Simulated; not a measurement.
Start of a relaxation of a one-dimensional Tl body, 2 atoms a period:

```
CELL_PARAMETERS angstrom
     13.50000     0.00000     0.00000
      0.00000    11.00000     0.00000
      0.00000     0.00000     4.92996
ATOMIC_POSITIONS crystal
  Tl 0.42339 0.50000 0.00000
  Tl 0.57661 0.50000 0.50000
```

The numbers are results of PBE (plane waves to 420 eV, PAW), not measurements. Mesh 1×1×62. No spin polarisation. Periodic along z alone, with about 11 Å of vacuum beside it. A hypothetical model. Values not marked SOC lack spin–orbit coupling. Fermi–Dirac width 0.02 eV. Atoms and the period are free.

**Question.** What does it relax into, and how much energy is released?

**Answer.** The free energy falls by 0.755 eV a period.

```
CELL_PARAMETERS angstrom
     13.50000     0.00000     0.00000
      0.00000    11.00000     0.00000
      0.00000     0.00000     3.07676
ATOMIC_POSITIONS crystal
  Tl 0.38889 0.50000 0.00000
  Tl 0.61111 0.50000 0.50000
```
